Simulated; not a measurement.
# Response to strain in HfS2

Base system: HfS2 in the CdI2 type structure (space group P-3m1, No. 164; layered, stacked along the Cartesian z axis).

```yaml
crystal:
  lattice:
    - [3.54747, 0.00000, 0.00000]
    - [-1.77373, 3.07220, 0.00000]
    - [0.00000, 0.00000, 5.57685]
  atoms:
    - { symbol: Hf, position: [0.00000, 0.00000, 0.00000] }
    - { symbol: S, position: [0.66667, 0.33333, 0.26190] }
    - { symbol: S, position: [0.33333, 0.66667, 0.73810] }
```

Cartesian axes are those of the cell as printed.

Strains are applied to the cell and any free atomic positions relax; under biaxial strain the out-of-plane vector relaxes too.

All numbers come from PBEsol-D3(BJ), scalar-relativistic without spin-orbit coupling.

```json
[
 {"case": "base", "smallest direct gap": "1.50 eV", "band gap": "0.45 eV", "out-of-plane strain": "–"},
 {"case": "biaxial strain −3.00 %, plane normal [001], relaxed out of plane", "smallest direct gap": "1.17 eV", "band gap": "0.19 eV", "out-of-plane strain": "+0.86 %"},
 {"case": "biaxial strain −2.50 %, plane normal [001], relaxed out of plane", "smallest direct gap": "1.27 eV", "band gap": "0.23 eV", "out-of-plane strain": "+0.74 %"},
 {"case": "biaxial strain −2.00 %, plane normal [001], relaxed out of plane", "smallest direct gap": "1.32 eV", "band gap": "0.28 eV", "out-of-plane strain": "+0.60 %"},
 {"case": "biaxial strain −1.00 %, plane normal [001], relaxed out of plane", "smallest direct gap": "1.41 eV", "band gap": "0.36 eV", "out-of-plane strain": "+0.31 %"},
 {"case": "biaxial strain +0.50 %, plane normal [001], relaxed out of plane", "smallest direct gap": "1.54 eV", "band gap": "0.49 eV", "out-of-plane strain": "-0.18 %"},
 {"case": "biaxial strain +1.00 %, plane normal [001], relaxed out of plane", "smallest direct gap": "1.56 eV", "band gap": "0.52 eV", "out-of-plane strain": "-0.36 %"},
 {"case": "biaxial strain +1.50 %, plane normal [001], relaxed out of plane", "smallest direct gap": "1.53 eV", "band gap": "0.56 eV", "out-of-plane strain": "-0.55 %"},
 {"case": "biaxial strain +2.50 %, plane normal [001], relaxed out of plane", "smallest direct gap": "1.47 eV", "band gap": "0.63 eV", "out-of-plane strain": "-0.95 %"},
 {"case": "biaxial strain +3.00 %, plane normal [001], relaxed out of plane", "smallest direct gap": "1.45 eV", "band gap": "0.67 eV", "out-of-plane strain": "-1.16 %"}
]
```

Spin-orbit coupling, missing from the scalar runs, can matter with Hf. No phonon test of stability was made. The zero or small gap of HfS2 under biaxial strain −3.00 %, plane normal [001], relaxed out of plane, HfS2 under biaxial strain −2.50 %, plane normal [001], relaxed out of plane and HfS2 under biaxial strain −2.00 %, plane normal [001], relaxed out of plane can change with the level of theory.
